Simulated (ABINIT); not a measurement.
## Convergence study of the SCF threshold for ZrO₂ (I4mm, 3 atoms in the cell)

```
CELL_PARAMETERS angstrom
      0.00000     2.55773     2.55773
      2.55773     0.00000     2.55773
      2.55773     2.55773     0.00000
ATOMIC_POSITIONS crystal
  Zr 0.00977 0.00977 0.99023
  O  0.25000 0.25000 0.25000
  O  0.75000 0.75000 0.75000
```

Level of theory: PBE, PAW (JTH v2.0 PBE PAW) (plane waves; ABINIT).

Base settings: pseudos = [Zr.GGA_PBE-JTH.xml, O.GGA_PBE-JTH.xml]; ecut = 48 Ry; pawecutdg = 96 Ry; pawxcdev = 0; ixc = 11; occopt = 3; tsmear = 0.00036749 Ha; ngkpt = 4 4 4; nshiftk = 1; shiftk = 0 0 0.

The mesh stays at the base's, so the ladder's end is converged at best in this setting alone.

Only quantities that move along the ladder and can be compared are tabulated.

The count of work is k-points × plane waves × bands × iterations; it is no time. 

The starting cell has typed, rounded lattice constants, without a prior relaxation at this level. Its lattice was rescaled by up to half a per cent. One atom was moved a little off its site on purpose.

Steps (toldfe): 0.0037 Ha; 0.00037 Ha; 3.7e-05 Ha; 3.7e-06 Ha; 3.7e-07 Ha; 3.7e-08 Ha; 3.7e-09 Ha; 1e-09 Ha; 3.7e-10 Ha; 3.7e-12 Ha; 3.7e-14 Ha.

Q: What is the coarsest toldfe that holds the pressure within 0.05 GPa of the last step, with all finer ones?

A: 3.7e-06 Ha, at 0.36 of the last step's count of work; the step before is off by 0.43 GPa.

Q: What is the coarsest toldfe that holds the gap on the mesh within 0.05 eV of the last step, with all finer ones?

A: 0.00037 Ha, at 0.28 of the last step's count of work; the step before is off by 0.10 eV.

Q: What is the coarsest toldfe that holds the forces within 0.005 eV/Å of the last step, with all finer ones?

A: 0.00037 Ha, at 0.28 of the last step's count of work; the step before is off by 0.063 eV/Å.

```tsv
toldfe	pressure (GPa)	largest difference of a force vector from the last step's (eV/Å)	gap on the mesh (eV)	count of work / last
0.0037 Ha	-5.17	0.063	3.406	0.20
0.00037 Ha	0.00	0.000	3.293	0.28
3.7e-05 Ha	0.00	0.000	3.293	0.28
3.7e-06 Ha	-0.47	0.000	3.306	0.36
3.7e-07 Ha	-0.43	0.000	3.305	0.40
3.7e-08 Ha	-0.43	0.000	3.305	0.44
3.7e-09 Ha	-0.43	0.000	3.305	0.44
1e-09 Ha	-0.43	0.000	3.305	0.44
3.7e-10 Ha	-0.43	0.000	3.305	0.48
3.7e-12 Ha	-0.43	0.000	3.305	0.52
3.7e-14 Ha	-0.43	0.000	3.305	1.0
```

Two neighbours can agree and both be off: 0.00037 Ha and 3.7e-05 Ha differ by 0.00 GPa in the pressure, yet lie about 0.43 GPa from the last step.
